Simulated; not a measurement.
Take YN in the rock salt structure (space group Fm-3m, No. 225; a = 4.8957 Å) as the base. Axes: x, y, z lie along the cube axes.

Level of theory: r2SCAN (PAW, spin-orbit coupling left out).

Now apply this change: uniaxial strain ε_xx = +1.57 %, all other strain components held at zero, atoms relaxed at fixed cell.

Predict the stress tensor and what it implies for the stiffness.

Stress of the strained cell less that of the base (GPa, compression positive):
```
  -4.78    0.00    0.00
   0.00   -1.32    0.00
   0.00    0.00   -1.32
```

Then −Δσ_ii/ε with ε = 0.0157 gives secant stiffness values (nonlinear terms included at this strain): C11 ≈ 305 GPa, C12 ≈ 84 GPa and C13 ≈ 84 GPa.

Whether these cells are dynamically stable was not tested.
